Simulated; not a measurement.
Starting structure for Cu on the 1x1 (10-10) surface of wurtzite ZnO (cut with top plane O + Zn), one in a 2x1 cell, started at the site 'over O at depth 0.9 Å'.

Host crystal: wurtzite ZnO, with a band gap (PBE, scalar-relativistic without spin-orbit coupling).

```yaml
crystal:
  lattice:
    - [6.55898, 0.00000, 0.00000]
    - [0.00000, 5.29379, 0.00000]
    - [0.00000, 0.00000, 28.50000]
  atoms:
    - { symbol: O, position: [0.25000, 0.37743, 0.33452] }
    - { symbol: O, position: [0.75000, 0.37743, 0.33452] }
    - { symbol: Zn, position: [0.25000, 0.03125, 0.34633] }
    - { symbol: Zn, position: [0.75000, 0.03125, 0.34633] }
    - { symbol: O, position: [0.00000, 0.87215, 0.36753] }
    - { symbol: O, position: [0.50000, 0.87215, 0.36753] }
    - { symbol: Zn, position: [0.00000, 0.49479, 0.36289] }
    - { symbol: Zn, position: [0.50000, 0.49479, 0.36289] }
    - { symbol: O, position: [0.00000, 0.37176, 0.43285] }
    - { symbol: O, position: [0.50000, 0.37176, 0.43285] }
    - { symbol: Zn, position: [0.00000, 0.99599, 0.43628] }
    - { symbol: Zn, position: [0.50000, 0.99599, 0.43628] }
    - { symbol: O, position: [0.25000, 0.87015, 0.46746] }
    - { symbol: O, position: [0.75000, 0.87015, 0.46746] }
    - { symbol: Zn, position: [0.25000, 0.49048, 0.46515] }
    - { symbol: Zn, position: [0.75000, 0.49048, 0.46515] }
    - { symbol: O, position: [0.25000, 0.37015, 0.53254] }
    - { symbol: O, position: [0.75000, 0.37015, 0.53254] }
    - { symbol: Zn, position: [0.25000, 0.99048, 0.53485] }
    - { symbol: Zn, position: [0.75000, 0.99048, 0.53485] }
    - { symbol: O, position: [0.00000, 0.87176, 0.56715] }
    - { symbol: O, position: [0.50000, 0.87176, 0.56715] }
    - { symbol: Zn, position: [0.00000, 0.49599, 0.56372] }
    - { symbol: Zn, position: [0.50000, 0.49599, 0.56372] }
    - { symbol: O, position: [0.00000, 0.37215, 0.63247] }
    - { symbol: O, position: [0.50000, 0.37215, 0.63247] }
    - { symbol: Zn, position: [0.00000, 0.99479, 0.63711] }
    - { symbol: Zn, position: [0.50000, 0.99479, 0.63711] }
    - { symbol: O, position: [0.25000, 0.87743, 0.66548] }
    - { symbol: O, position: [0.75000, 0.87743, 0.66548] }
    - { symbol: Zn, position: [0.25000, 0.53125, 0.65367] }
    - { symbol: Zn, position: [0.75000, 0.53125, 0.65367] }
    - { symbol: Cu, position: [0.50000, 0.37215, 0.71811] }
```

Calculation: PBE (plane waves to 420 eV, PAW).

Model: 33-atom slab, 9.4 Å thick at the start under the adsorbate (thin: gaps and levels are the slab's own), 3x4x1 mesh, Fermi-Dirac 0.01 eV, dipole correction, 16 atoms held, the rest relaxed; symmetry of the start imposed; spin-polarised, no spin-orbit, no U, no dispersion correction. Held atoms (counted from 1): 1, 2, 3, 4, 5, 6, 7, 8, 9, 10, 11, 12, 13, 14, 15, 16.

Question: Which atoms move most when this structure relaxes, how far, and what energy is gained?

Answer: the energy falls by 0.77 eV. The run ends with a moment of 0.1 μB a cell, a value that depends on the mesh. At the end it is bonded to 2 O + 3 Zn. In PBE it is, or lies within 0.03 eV of, the lowest of the starts that converged. Moves over a fifth of the largest (Å, from the start to the nearest periodic image of the end position, atoms counted from 1):

```tsv
atom	Δx	Δy	Δz
Cu33	0.00	2.29	-0.19
```

Path of the relaxation:

```json
[
 {"step": "1", "E − E_final (eV)": "0.766"},
 {"step": "4", "E − E_final (eV)": "0.517"},
 {"step": "7", "E − E_final (eV)": "0.292"},
 {"step": "10", "E − E_final (eV)": "0.211"},
 {"step": "13", "E − E_final (eV)": "0.109"},
 {"step": "16", "E − E_final (eV)": "0.019"},
 {"step": "19", "E − E_final (eV)": "0.003"},
 {"step": "22", "E − E_final (eV)": "0.000"}
]
```
